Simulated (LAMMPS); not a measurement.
Molecular dynamics of W (bcc), 250 atoms, at 2220 K and 5 GPa, heated as the crystal.

Method: MD with a machine-learned potential, pair style snap, file W_2940_2017_2.snap, run in LAMMPS. Angles are taken at each atom between neighbours within 3.86 Å, which takes in the first two bcc shells (14 neighbours).

| angle (°) | probability per degree, W-W-W |
|---|---|
| 40.50 | 0.0000 |
| 43.50 | 0.0002 |
| 46.50 | 0.0024 |
| 49.50 | 0.0112 |
| 52.50 | 0.0243 |
| 55.50 | 0.0265 |
| 58.50 | 0.0163 |
| 61.50 | 0.0074 |
| 64.50 | 0.0064 |
| 67.50 | 0.0098 |
| 70.50 | 0.0118 |
| 73.50 | 0.0089 |
| 76.50 | 0.0046 |
| 79.50 | 0.0023 |
| 82.50 | 0.0034 |
| 85.50 | 0.0076 |
| 88.50 | 0.0115 |
| 91.50 | 0.0110 |
| 94.50 | 0.0070 |
| 97.50 | 0.0037 |
| 100.5 | 0.0032 |
| 103.5 | 0.0057 |
| 106.5 | 0.0086 |
| 109.5 | 0.0101 |
| 112.5 | 0.0094 |
| 115.5 | 0.0088 |
| 118.5 | 0.0117 |
| 121.5 | 0.0169 |
| 124.5 | 0.0201 |
| 127.5 | 0.0176 |
| 130.5 | 0.0112 |
| 133.5 | 0.0054 |
| 136.5 | 0.0021 |
| 139.5 | 0.0006 |
| 142.5 | 0.0001 |
| 145.5 | 0.0000 |
| 148.5 | 0.0000 |
| 151.5 | 0.0000 |
| 154.5 | 0.0000 |
| 157.5 | 0.0000 |
| 160.5 | 0.0002 |
| 163.5 | 0.0006 |
| 166.5 | 0.0019 |
| 169.5 | 0.0044 |
| 172.5 | 0.0072 |
| 175.5 | 0.0077 |
| 178.5 | 0.0035 |

Main features:
- state found: crystal; no diffusion seen in 9.0 ps
- most common W-W-W angle: at the 3° bin centred on 55.5°, after smoothing over three bins (mean of all 96°)

Caution: a run this short can hold a crystal over, or a liquid under, the potential's own melting point, which these runs don't give.
